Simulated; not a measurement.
Start of a relaxation of ceria (0 0 1) on silicon (0 0 1) (film strained to the substrate, faces as cut), prepared with a machine-learned potential:

```yaml
crystal:
  lattice:
    - [3.86787, 0.00000, 0.05055]
    - [0.00000, 3.86787, 0.06382]
    - [-0.21934, 0.85854, 31.14282]
  atoms:
    - { symbol: Si, position: [0.97922, 0.03364, 0.06520] }
    - { symbol: Si, position: [0.48523, 0.07140, 0.01638] }
    - { symbol: Si, position: [0.49408, 0.50336, 0.15144] }
    - { symbol: Si, position: [0.99328, 0.51814, 0.10755] }
    - { symbol: Si, position: [0.99154, 0.97150, 0.23919] }
    - { symbol: Si, position: [0.49374, 0.98792, 0.19534] }
    - { symbol: Si, position: [0.48280, 0.43502, 0.32696] }
    - { symbol: Si, position: [0.98675, 0.45480, 0.28309] }
    - { symbol: Si, position: [0.96849, 0.89369, 0.41474] }
    - { symbol: Si, position: [0.47479, 0.91724, 0.37079] }
    - { symbol: Si, position: [0.44393, 0.31043, 0.50562] }
    - { symbol: Si, position: [0.94774, 0.37449, 0.45720] }
    - { symbol: Ce, position: [0.25810, 0.07101, 0.67280] }
    - { symbol: Ce, position: [0.76531, 0.60472, 0.58639] }
    - { symbol: Ce, position: [0.25033, 0.00806, 0.84700] }
    - { symbol: Ce, position: [0.75012, 0.53841, 0.75983] }
    - { symbol: Ce, position: [0.74964, 0.47803, 0.93381] }
    - { symbol: O, position: [0.76575, 0.08862, 0.62821] }
    - { symbol: O, position: [0.26459, 0.58930, 0.62742] }
    - { symbol: O, position: [0.27199, 0.59516, 0.53704] }
    - { symbol: O, position: [0.70044, 0.11354, 0.54146] }
    - { symbol: O, position: [0.74815, 0.02306, 0.80299] }
    - { symbol: O, position: [0.24773, 0.52206, 0.80595] }
    - { symbol: O, position: [0.25195, 0.55382, 0.71649] }
    - { symbol: O, position: [0.75253, 0.05392, 0.71551] }
    - { symbol: O, position: [0.74330, 0.95514, 0.97641] }
    - { symbol: O, position: [0.32725, 0.42661, 0.99228] }
    - { symbol: O, position: [0.25367, 0.49143, 0.89607] }
    - { symbol: O, position: [0.75142, 0.99356, 0.89000] }
```

The numbers are results of PBE (plane waves to 420 eV, PAW), not measurements. Spin–orbit coupling is left out; the runs are not spin-polarised; cerium has no Hubbard term. Its k-point mesh 6×6×1, Fermi–Dirac width 0.05 eV.

Held fixed: cell quantities a, b, gamma; free forces relaxed under 0.04 eV/Å.

### Question
What does it relax into, and how much energy is released?

### Answer
The energy falls by 0.325 eV, and the end has space group P1.

```yaml
crystal:
  lattice:
    - [3.86801, 0.00024, 0.03924]
    - [-0.00039, 3.86717, 0.09747]
    - [-0.31038, 1.12933, 31.14570]
  atoms:
    - { symbol: Si, position: [0.92149, 0.99050, 0.06276] }
    - { symbol: Si, position: [0.41687, 0.06984, 0.01486] }
    - { symbol: Si, position: [0.43304, 0.45144, 0.15097] }
    - { symbol: Si, position: [0.93263, 0.46949, 0.10660] }
    - { symbol: Si, position: [0.93318, 0.90727, 0.23888] }
    - { symbol: Si, position: [0.43312, 0.92975, 0.19476] }
    - { symbol: Si, position: [0.43305, 0.36373, 0.32683] }
    - { symbol: Si, position: [0.93320, 0.38549, 0.28272] }
    - { symbol: Si, position: [0.93242, 0.81546, 0.41499] }
    - { symbol: Si, position: [0.43291, 0.84190, 0.37063] }
    - { symbol: Si, position: [0.41659, 0.32389, 0.50673] }
    - { symbol: Si, position: [0.92122, 0.29292, 0.45883] }
    - { symbol: Ce, position: [0.31582, 0.12137, 0.67340] }
    - { symbol: Ce, position: [0.80207, 0.66447, 0.58632] }
    - { symbol: Ce, position: [0.31621, 0.03415, 0.84819] }
    - { symbol: Ce, position: [0.81618, 0.57763, 0.76080] }
    - { symbol: Ce, position: [0.80260, 0.49007, 0.93527] }
    - { symbol: O, position: [0.82249, 0.14305, 0.63034] }
    - { symbol: O, position: [0.31400, 0.64550, 0.62595] }
    - { symbol: O, position: [0.26472, 0.66375, 0.53055] }
    - { symbol: O, position: [0.66588, 0.17088, 0.54749] }
    - { symbol: O, position: [0.81646, 0.05592, 0.80434] }
    - { symbol: O, position: [0.31625, 0.55529, 0.80557] }
    - { symbol: O, position: [0.31608, 0.60001, 0.71604] }
    - { symbol: O, position: [0.81625, 0.09935, 0.71725] }
    - { symbol: O, position: [0.66626, 0.95785, 0.97407] }
    - { symbol: O, position: [0.26524, 0.43369, 0.99112] }
    - { symbol: O, position: [0.31459, 0.51074, 0.89566] }
    - { symbol: O, position: [0.82304, 0.01267, 0.89125] }
```
